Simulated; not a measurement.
**A computed series for GaN: element substitutions**

Consider GaN in the wurtzite structure (space group P6_3mc, No. 186; a = 3.183 Å, c = 5.184 Å).

Each row replaces one element on all its sites; cell and atoms are relaxed.

The values are results of r2SCAN (plane waves to 500 eV, PAW, scalar-relativistic without spin-orbit coupling), not measurements.

**Question.** Only one of these keeps a band gap. Which?
(A) N → P
(B) Ga → Ge
(C) N → C

**Answer.** A, N → P. Computed: N → P: 1.74 eV; N → C: zero; Ga → Ge: zero

Whether these cells are dynamically stable was not tested. As relaxed here, GaC and GeN are hypothetical phases, not in the database extracts checked. For GaP in this form, whether it has been made was not checked. All final runs are without spin polarisation. GeN changed shape or symmetry markedly on relaxing and may have left the parent's structure type. This is not the structure that GaP has at room temperature and ambient pressure.

The program is a first-principles code.
